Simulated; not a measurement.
## Ge, response to strain

The parent structure is Ge in the diamond structure (space group Fd-3m, No. 227; a = 5.6744 Å). Axes: x, y, z lie along the cube axes.

Strains are applied to the cell, with the other cell strains held at zero, and any free atomic positions relax.

The values are results of plane-wave PAW DFT at the r2SCAN level (unnamed code 500 eV), no spin-orbit coupling, not measurements.

Notes on the quantities. pressure: mean of the normal stresses, compression positive.

| change | pressure | band gap | shortest interatomic distance |
|---|---|---|---|
| base | 0.01 GPa | 0.36 eV | 245.7 pm |
| uniaxial strain ε_zz = +0.50 % | -0.34 GPa | 0.30 eV | 246.1 pm |
| uniaxial strain ε_zz = +1.00 % | -0.68 GPa | 0.23 eV | 246.5 pm |
| uniaxial strain ε_zz = +1.50 % | -1.01 GPa | 0.17 eV | 246.9 pm |
| uniaxial strain ε_zz = +2.00 % | -1.32 GPa | 0.11 eV | 247.4 pm |
| uniaxial strain ε_zz = +2.50 % | -1.6 GPa | zero | 247.8 pm |
| uniaxial strain ε_zz = +3.00 % | -1.9 GPa | zero | 248.2 pm |

Whether these cells are dynamically stable was not tested. Gaps under 0.05 eV, about the width of the smearing, are given as zero. The small and zero gaps in all rows can be the functional's error rather than a property of the material. In the unstrained cell the calculated gap is direct, at Γ, while that of real germanium is indirect.
